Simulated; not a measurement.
System: interstitial B in silicon with all lengths changed by -1 % (charge state +1). The step: a concerted move, in which B travels most; the atom moves 2.30 Å along (-0.25, -0.25, 0.25) of the unit cell; at the start the B atom holds a host Si site and a host atom stands off its site; at the end the B atom holds a host Si site and a host atom stands off its site; the moving atom starts with neighbours Si at 2.05, Si at 2.09, 3 Si at 2.21 Å and ends with Si at 2.05, Si at 2.09, 3 Si at 2.21 Å. DFT values are from the program (plane-wave PAW, 420 eV unless said) in a cell of 64 host sites, spin-restricted, static, with no finite-size correction. The charge state is imposed; whether it is stable for some Fermi level was not computed. Sites that were not tried may lie lower. For the PBE band: the saddle point's order was not checked, and it lies on a symmetry element of the cell, where a band can be held.

| Level | Forward barrier (eV) | Cost of the band or of the saddle's single point |
|---|---|---|
| PBE, a 2×2×2 k-point mesh shifted by half a step, band relaxed | 1.30 | about 3 core-hours (a rough figure) |
| PBE, a 3×3×3 k-point mesh shifted by half a step, same geometries | 1.28 | very roughly 8 core-minutes |

The program is a code for electronic structure.
